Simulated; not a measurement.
Consider KHg₂ (space group Imma, No. 74).

```
CELL_PARAMETERS angstrom
     -2.57076     4.01250     4.37893
      2.57076    -4.01250     4.37893
      2.57076     4.01250    -4.37893
ATOMIC_POSITIONS crystal
  K  0.69669 0.94669 0.75000
  K  0.30331 0.05331 0.25000
  Hg 0.27646 0.33747 0.93899
  Hg 0.72354 0.66253 0.06101
  Hg 0.89848 0.33747 0.56101
  Hg 0.10152 0.66253 0.43899
```

Levels (PAW): PBEsol (420 eV, no spin-orbit coupling); PBEsol+SOC (420 eV, noncollinear with spin-orbit coupling).

The geometry is relaxed with PBEsol.

| Quantity | Result |
|---|---|
| PBEsol pressure | 0.0 GPa |

Task: Predict the pressure from PBEsol+SOC.

Result: The pressure goes from zero to -0.7 GPa.

Single points use the geometry relaxed with PBEsol. Differences between runs with and without spin-orbit coupling are approximate. Stability against distortions was not tested.
